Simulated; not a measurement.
The reference is CsPbCl₃ in the cubic perovskite structure (space group Pm-3m, No. 221; a = 5.736 Å). Axes: x, y, z lie along the cube axes.

Calculations: Kohn–Sham DFT with the PBE functional, run with PAW and 420 eV plane waves, scalar-relativistic without spin-orbit coupling.

Strains are applied to the cell and any free atomic positions relax.

One change was made to it. Results:

```csv
quantity,base,after
band gap,2.21 eV,2.18 eV
electron mass,–,"0.13 mₑ along z, 0.95 mₑ across (at R)"
energy relative to the base (free energy F),0 meV/atom,+4.6 meV/atom
```

Task: Which change produced these results?
A. uniaxial strain ε_zz = +1.20 %
B. uniaxial strain ε_zz = +0.60 %
C. uniaxial strain ε_zz = +1.80 %
D. uniaxial strain ε_zz = +3.00 %

Result: D, uniaxial strain ε_zz = +3.00 %. For comparison, the electron mass in the other runs: uniaxial strain ε_zz = +0.60 % gives 0.12 mₑ along z, 0.94 mₑ across (at R); uniaxial strain ε_zz = +1.80 % gives 0.13 mₑ along z, 0.94 mₑ across (at R); uniaxial strain ε_zz = +1.20 % gives 0.12 mₑ along z, 0.94 mₑ across (at R).

With Pb present, leaving out spin-orbit coupling can change the band edges. Effective masses come from finite differences of ±0.01 Å⁻¹. Whether these cells are dynamically stable was not tested. Many cubic perovskites are stable only at high temperature; tilts and polar distortions were not tested. This is not the structure that CsPbCl3 has at room temperature and ambient pressure.
